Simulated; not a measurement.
**Step by step: reaction energy**

We look at the reaction energy. Reaction: Fe2O3 (corundum) + 3 H2 (gas) → 2 Fe (bcc) + 3 H2O (gas). A negative value means that the right-hand side lies lower.

Fe2O3 (corundum, R-3c), 10 atoms in the cell; spin state with PBE: moments up on 2 and down on 2 atoms, net moment 0.0 μB a cell. Conventional cell: a = 5.007 Å, b = 5.007 Å, c = 13.870 Å, α = 90.00°, β = 90.00°, γ = 120.00°.

Fe (bcc, Im-3m), 1 atom in the cell; spin state with PBE: net moment 2.2 μB a cell.

The program with PAW potentials; structures come from PBE relaxations, nuclei static, no net charge. The program runs with its default PAW set. Other levels take these structures. The lattices are those relaxed with PBE, so at other levels the solids can be strained, which adds to the spread. A dispersion term (D3(BJ), or D4 for r2SCAN) was computed beside these levels and is taken off wherever the name lacks it. No Hubbard U is applied. No search over spin orders was made beyond those shown. The state moves with the level: Fe (bcc) has a net moment of 2.6 μB with r2SCAN and 2.2 μB with PBE.

Total energies of the cells in eV, at zero smearing width. They compare only within one column; the weights balance every element.

```csv
cell,atoms,weight,r2SCAN,PBEsol
Fe (bcc),1,+4,-4485.88380,-4448.83130
Fe2O3 (corundum),10,−1,-21356.33526,-21158.19834
H2O (gas),3,+6,-600.36457,-592.13597
H2 (gas),2,−6,-31.88989,-31.21752
```

r2SCAN: 4 × (-4485.88380) − (-21356.33526) + 6 × (-600.36457) − 6 × (-31.88989) = 1.952 eV; dividing by 2 gives 0.98 eV.

PBEsol: 4 × (-4448.83130) − (-21158.19834) + 6 × (-592.13597) − 6 × (-31.21752) = -2.638 eV; dividing by 2 gives -1.32 eV.

What follows from the r2SCAN value: Per mole of the reaction as written, 0.976 eV × 96.485 = 94.2 kJ.
